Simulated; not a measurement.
# CsPbCl3, response to strain

The parent structure is CsPbCl3 in the cubic perovskite structure (space group Pm-3m, No. 221).

```yaml
crystal:
  lattice:
    - [5.52086, 0.00000, 0.00000]
    - [0.00000, 5.52086, 0.00000]
    - [0.00000, 0.00000, 5.52086]
  atoms:
    - { symbol: Cs, position: [0.00000, 0.00000, 0.00000] }
    - { symbol: Pb, position: [0.50000, 0.50000, 0.50000] }
    - { symbol: Cl, position: [0.50000, 0.00000, 0.50000] }
    - { symbol: Cl, position: [0.00000, 0.50000, 0.50000] }
    - { symbol: Cl, position: [0.50000, 0.50000, 0.00000] }
```

Cartesian axes are those of the cell as printed.

Strains are applied to the cell and any free atomic positions relax; under biaxial strain the out-of-plane vector relaxes too.

All numbers come from LDA, no SOC.

| biaxial strain, plane normal [001], relaxed out of plane (%) | out-of-plane strain (%) |
|---|---|
| -3 | 0.80 |
| -2.4 | 0.63 |
| -1.8 | 0.47 |
| -1.2 | ? |
| -0.6 | 0.15 |
| 0 | 0.00 |

Fit ε⊥ = −νε + γε² (strains in %) to the rows shown and predict the withheld row.

Least squares on the printed values gives ν = 0.25 (the biaxial Poisson response) and γ = 0.006 (largest residual 0.00 %); this predicts 0.31 %, and the run gives 0.31 %, in agreement.

No phonon test of stability was made. Many cubic perovskites are stable only at high temperature; tilts and polar distortions were not tested. This is not the structure that CsPbCl3 has at room temperature and ambient pressure.
